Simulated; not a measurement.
The (001) surface of rutile SnO2 in its 1x1 cell (cut with top plane 2 O + Sn, bottom plane 2 O + Sn), outermost plane spacing 1.62 Å in the ideal cut

Method: PBE (plane waves to 420 eV, PAW).

Model: 24-atom slab, O16Sn8, 11.3 Å thick at the start, 5x5x1 mesh, Fermi-Dirac 0.025 eV, dipole correction, all atoms relaxed; held to the start's symmetry, so lower structures may exist; no spin, no spin-orbit, no U.

```json
{
 "surface energy (mean of both faces)": "1.75 J/m²",
 "surface_energy_before_relaxation": "2.24 J/m²",
 "ionisation potential (bulk valence edge below the top vacuum level)": "6.42 eV",
 "electron affinity (the ionisation potential less the bulk band gap)": "5.74 eV",
 "energy_released_by_relaxation": "1.42 eV",
 "cost": "around 4 core-minutes (rough)"
}
```
